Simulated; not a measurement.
Start of a relaxation of TaS2-1T on MoSe2 (a run towards one local minimum of the spacing) (MoSe2 trigonal-prismatic (1H); facing S atop Se, which symmetry holds and which is mostly a maximum against sliding; layers strained to one cell):

```yaml
crystal:
  lattice:
    - [3.28228, 0.00000, 0.00000]
    - [-1.64114, 2.84254, 0.00000]
    - [0.00000, 0.00000, 27.25700]
  atoms:
    - { symbol: Se, position: [0.66667, 0.33333, 0.33019] }
    - { symbol: Mo, position: [0.33333, 0.66667, 0.39146] }
    - { symbol: Se, position: [0.66667, 0.33333, 0.45273] }
    - { symbol: S, position: [0.66667, 0.33333, 0.56646] }
    - { symbol: Ta, position: [0.00000, 0.00000, 0.61814] }
    - { symbol: S, position: [0.33333, 0.66667, 0.66982] }
```

The numbers are results of PBE+D3(BJ) (plane waves to 420 eV, PAW), not measurements. Spin–orbit coupling is left out; the runs are not spin-polarised. Its k-point mesh 15×15×1, Fermi–Dirac width 0.05 eV. A dipole correction is on.

Held fixed: the whole cell; free forces relaxed under 0.012 eV/Å.

Q: What does it relax into, and how much energy is released?

A: The energy falls by 0.492 eV, and the end has space group P3m1, which the start had and the run cannot lower; the largest move of an atom within the cell is 0.391 Å (S6).

```yaml
crystal:
  lattice:
    - [3.28228, 0.00000, 0.00000]
    - [-1.64114, 2.84254, 0.00000]
    - [0.00000, 0.00000, 27.25700]
  atoms:
    - { symbol: Se, position: [0.66667, 0.33333, 0.32156] }
    - { symbol: Mo, position: [0.33333, 0.66667, 0.38301] }
    - { symbol: Se, position: [0.66667, 0.33333, 0.44434] }
    - { symbol: S, position: [0.66667, 0.33333, 0.56921] }
    - { symbol: Ta, position: [0.00000, 0.00000, 0.62650] }
    - { symbol: S, position: [0.33333, 0.66667, 0.68417] }
```
